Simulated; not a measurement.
# LiCl: uniaxial strain ε_zz = +0.50 %

Consider LiCl in the rock salt structure (space group Fm-3m, No. 225; a = 5.0642 Å). Axes: x, y, z lie along the cube axes.

Perturbation: the cell is stretched by 0.50 % along z with no lateral relaxation; the atoms relax in the strained cell.

Calculations: PBEsol, PAW, 420 eV (no spin-orbit coupling). Γ-centred 11×11×11 mesh, Fermi–Dirac width 0.05 eV.

| quantity | base | changed | shift |
|---|---|---|---|
| volume per atom | 16.23 Å³ | 16.32 Å³ | +0.081 Å³ |
| space group | Fm-3m (No. 225) | I4/mmm (No. 139) | – |
| shortest interatomic distance | 253.2 pm | 253.2 pm | 0.0 pm |
| energy relative to the base (free energy F) | 0 meV/atom | +0.1 meV/atom | +0.1 meV/atom |
| pressure (mean of the normal stresses, compression positive) | 0.00 GPa | -0.17 GPa | -0.17 GPa |
| band gap | 6.35 eV | 6.31 eV | -0.04 eV |
| gap character | direct at Γ to within 4 meV (the valence-band maximum lies slightly off Γ, towards K) | direct at Γ | – |
| electron mass | 0.46 mₑ (at Γ) | 0.46 mₑ (at Γ) | – |
| hole mass | – | 0.64 mₑ along z, 1.7 mₑ across (at Γ) | – |
| valence-band top at Γ (three highest levels, from the VBM) | – | 0.00, -0.01, -0.01 eV | – |
| valley order (the lowest conduction-band minima on the path, energy above the VBM, named in the base's zone) | Γ 6.35 eV; L along ⟨111⟩ 6.58 eV; X along ⟨100⟩ 7.78 eV | Γ 6.31 eV; L along [1-11] 6.57 eV; X along [100] 7.76 eV; X along [001] 7.77 eV | – |
| stress (xx, yy, zz, yz, xz, xy; compression positive) | – | (-0.10, -0.10, -0.30, 0.00, 0.00, 0.00) GPa | – |

Final structure:

```
CELL_PARAMETERS angstrom
      0.00000     2.53210     2.54476
      2.53210     0.00000     2.54476
      2.53210     2.53210     0.00000
ATOMIC_POSITIONS crystal
  Li 0.00000 0.00000 0.00000
  Cl 0.50000 0.50000 0.50000
```

Effective masses come from finite differences of ±0.01 Å⁻¹. Stability against distortions was not tested. k-point labels follow each cell's own Brillouin zone.
